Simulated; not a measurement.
## CdS (Fm-3m, No. 225, 4 atoms in the cell; start mp-1181862; high-pressure phase)

All values below come from dielectric-dependent PBEsol hybrid (plane waves, PAW).

Numerical settings: plane-wave cutoff 460 eV, 6×6×6 k mesh, Fermi–Dirac smearing 0.01 eV, scalar-relativistic PAW data made under PBE.

Cell (relaxed with PBEsol):

CdS is modelled in the cubic space group Fm-3m (No. 225), the rock salt structure, Pearson symbol cF8. Cell: a = 5.397 Å, b = 5.397 Å, c = 5.397 Å, α = 90.00°, β = 90.00°, γ = 90.00°. Cd on 4b sees 6 S at 2.699 Å (octahedral). S on 4a is surrounded by 6 Cd at 2.699 Å (octahedral). (Neighbours: up to the widest gap in distance over summed covalent radii, below 1.35, at either atom; cation-cation and far metal-metal contacts left out.)
(The calculation used a cell of 4 atoms; values per cell refer to that cell.)

```
Quantity                                                          Result
-------------------------------------------  ---------------------------
band gap                                     0.80 eV (on the SCF k mesh)
smallest direct gap on the k points sampled                      1.67 eV
```

Note: cell and atoms aren't relaxed at this level (pressure -0.2 GPa).

Spin–orbit coupling is not included.

Computed values are for the static lattice.

It cost very roughly 5 core-minutes of CPU time.

A start named mp-… is a Materials Project structure, which need not be a measured phase.

The program is a first-principles code.
